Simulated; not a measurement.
**Several settings converged on a (110) slab of HfGe2 (cut from a parent of space group no. 63; 12 atoms in the cell)**

```xyz
12
Lattice="3.7340 0.0000 0.0000 0.0000 7.6848 0.0000 0.0000 0.0000 20.5292" Properties=species:S:1:pos:R:3 pbc="T T T"
Ge     0.9335     4.0540     8.2209
Ge     2.8005     5.7755     8.6561
Ge     2.8005     1.3054     7.5260
Ge     0.9335     0.8394     9.3510
Ge     0.9335     3.1307    11.8731
Ge     2.8005     4.8521    12.3083
Ge     2.8005     0.3820    11.1782
Ge     0.9335     7.6008    13.0033
Hf     0.9335     6.9096     7.0000
Hf     2.8005     2.9199     9.8770
Hf     0.9335     5.9863    10.6522
Hf     2.8005     1.9965    13.5292
```

Base method: LDA (PW92), default PAW files made with PBE (plane waves).

Base settings: basis.ecutwfc = 420 eV; kpoints.mp_grid.grid = 4 2 1; hamiltonian.xc = lda; hamiltonian.pseudopotentials = {kind: paw} (the program's default PAW files); scf.occupations.method = gaussian; scf.occupations.width = 0.1 eV.

The count of work is k-points × plane waves × bands × iterations; it is no time. Core times come from one kind of shared machine, to one figure; runs under 30 s give none.

**The vacuum**

The mesh stays at the base's, so the ladder's end is converged at best in this setting alone.

Only quantities that move along the ladder and can be compared are tabulated.

| vacuum between outermost atoms (Å) | free energy less the last step's (meV/atom) | largest difference of a force vector from the last step's (eV/Å) | count of work / last | core time / last (rough) |
|---|---|---|---|---|
| 3.0 | -147.98 | 1.586 | 0.23 | – |
| 4.0 | -48.67 | 0.717 | 0.29 | – |
| 5.0 | -14.47 | 0.323 | 0.28 | – |
| 6.0 | -3.62 | 0.123 | 0.34 | – |
| 7.0 | -0.62 | 0.034 | 0.37 | – |
| 8.0 | -0.03 | 0.006 | 0.36 | – |
| 10.0 | 0.02 | 0.001 | 0.45 | 0.4 |
| 12.0 | 0.01 | 0.001 | 0.51 | 0.5 |
| 14.0 | 0.00 | 0.000 | 0.56 | 0.6 |
| 17.0 | 0.01 | 0.000 | 0.64 | 0.6 |
| 20.0 | 0.01 | 0.000 | 0.72 | 0.7 |
| 25.0 | 0.01 | 0.000 | 0.86 | 0.8 |
| 30.0 | 0.00 | 0.000 | 1.0 | 1 |

Smallest vacuum between outermost atoms (Å) that holds the forces within 0.005 eV/Å of the last step, with all finer ones: 10.0, at about 0.4 of the last step's time; the step before is off by 0.006 eV/Å.

Smallest vacuum between outermost atoms (Å) that holds the free energy within 1 meV/atom of the last step, with all finer ones: 7.0, at 0.37 of the last step's count of work; the step before is off by 3.6 meV/atom.

**The k-point mesh**

Only quantities that move along the ladder and can be compared are tabulated.

| kpoints.mp_grid.grid | free energy less the last step's (meV/atom) | largest difference of a force vector from the last step's (eV/Å) | count of work / last | core time / last (rough) |
|---|---|---|---|---|
| 2 1 1 | 160.42 | 0.533 | 0.042 | – |
| 3 2 1 | -3.37 | 0.305 | 0.067 | – |
| 4 2 1 | -4.39 | 0.162 | 0.091 | 0.07 |
| 5 3 1 | -0.05 | 0.068 | 0.082 | 0.07 |
| 6 3 1 | -0.04 | 0.056 | 0.11 | 0.09 |
| 7 3 1 | -1.50 | 0.046 | 0.11 | 0.09 |
| 8 4 1 | 0.88 | 0.027 | 0.20 | 0.2 |
| 9 5 1 | -0.74 | 0.021 | 0.20 | 0.2 |
| 10 5 1 | 0.15 | 0.010 | 0.25 | 0.2 |
| 12 6 1 | 0.04 | 0.015 | 0.38 | 0.3 |
| 14 7 1 | 0.05 | 0.010 | 0.44 | 0.4 |
| 17 8 1 | 0.01 | 0.005 | 0.61 | 0.5 |
| 19 10 1 | 0.00 | 0.000 | 1.0 | 1 |

Coarsest kpoints.mp_grid.grid that holds the free energy within 2 meV/atom of the last step, with all finer ones: 5 3 1, at 0.082 of the last step's count of work and about 0.07 of the last step's time; the step before is off by 4.4 meV/atom.

**The plane-wave cutoff**

The mesh stays at the base's, so the ladder's end is converged at best in this setting alone.

Only quantities that move along the ladder and can be compared are tabulated.

| basis.ecutwfc | free energy less the last step's (meV/atom) | largest difference of a force vector from the last step's (eV/Å) | count of work / last | core time / last (rough) |
|---|---|---|---|---|
| 210 eV | 5345.43 | 0.322 | 0.14 | – |
| 250 eV | 1142.31 | 0.079 | 0.16 | – |
| 295 eV | 152.63 | 0.023 | 0.19 | – |
| 355 eV | 6.32 | 0.003 | 0.25 | – |
| 420 eV | 1.71 | 0.001 | 0.35 | 0.4 |
| 505 eV | 0.68 | 0.000 | 0.47 | 0.5 |
| 630 eV | 0.39 | 0.000 | 0.65 | 0.6 |
| 840 eV | 0.00 | 0.000 | 1.0 | 1 |

Coarsest basis.ecutwfc that holds the forces within 0.005 eV/Å of the last step, with all finer ones: 355 eV, at 0.25 of the last step's count of work; the step before is off by 0.023 eV/Å.

Coarsest basis.ecutwfc that holds the free energy within 5 meV/atom of the last step, with all finer ones: 420 eV, at 0.35 of the last step's count of work and about 0.4 of the last step's time; the step before is off by 6.3 meV/atom.

On the base run: the starting cell comes from a database of computed structures (which also holds hypothetical and non-ambient phases and stackings), without a prior relaxation at this level. The slab is cut from that crystal, and its faces are unrelaxed. Its lattice was rescaled by up to half a per cent. Spin polarisation is off, though cut faces can carry moments; the slab shows no gap. In the base run, forces exceed 1 eV/Å. Without a gap this mesh is coarse (it stands for a supercell whose shortest in-plane vector is 15 Å).

Left out of this page: 1 run of the series outside the window shown, repeating another row's setting, or not comparable.

Keys are those of the program.
